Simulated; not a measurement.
Starting structure for OH on the 1x1 (110) surface of zinc-blende InP (cut with top plane In + P), one in a 2x1 cell, started at the site 'hollow P'.

Host crystal: zinc-blende InP, with a band gap (PBE, scalar-relativistic without spin-orbit coupling).

```xyz
22
Lattice="8.4287 0.0000 0.0000 0.0000 5.9600 0.0000 0.0000 0.0000 27.5000" Properties=species:S:1:pos:R:3 pbc="T T T"
In     2.1072     3.2797     9.9715
In     6.3215     3.2797     9.9715
P      0.0000     4.5328     9.3145
P      4.2144     4.5328     9.3145
In     0.0000    -0.1360    11.5677
In     4.2144    -0.1360    11.5677
P      2.1072     1.3599    11.6470
P      6.3215     1.3599    11.6470
In     2.1072     2.8716    13.7501
In     6.3215     2.8716    13.7501
P      0.0000     4.3858    13.7499
P      4.2144     4.3858    13.7499
In     0.0000    -0.1360    15.9322
In     4.2144    -0.1360    15.9322
P      2.1072     1.3598    15.8531
P      6.3215     1.3598    15.8531
In     2.1072     3.2796    17.5286
In     6.3215     3.2796    17.5286
P      0.0000     4.5328    18.1854
P      4.2144     4.5328    18.1854
O      0.0000     3.2796    19.4254
H      0.5500     3.2796    20.2254
```

All values below come from PBE (plane waves to 420 eV, PAW).

Set-up: 22 atoms, 8.9 Å thick at the start under the adsorbate (thin: gaps and levels are the slab's own); mesh 3x4x1; 0.01 eV smearing; dipole correction on; 8 atoms held, the rest relaxed; no symmetry held; spin-polarised, no spin-orbit, no U, no dispersion correction. Held atoms (counted from 1): 1, 2, 3, 4, 5, 6, 7, 8.

Q: Which atoms move most when this structure relaxes, how far, and what energy is gained?

A: the energy falls by 1.12 eV. The run ends with a moment of 0.8 μB a cell, a value that depends on the mesh. At the end it is bonded to P. In PBE it is, or lies within 0.03 eV of, the lowest of the starts that converged. Moves over a fifth of the largest (Å, atoms counted from 1):

```tsv
atom	Δx	Δy	Δz
H22	0.61	2.10	-0.78
O21	0.21	2.00	-0.18
In18	-0.22	-0.39	0.66
```

Path of the relaxation:

| step | E − E_final (eV) |
|---|---|
| 1 | 1.120 |
| 5 | 0.628 |
| 9 | 0.455 |
| 13 | 0.391 |
| 17 | 0.312 |
| 21 | 0.044 |
| 26 | 0.010 |
| 31 | 0.000 |
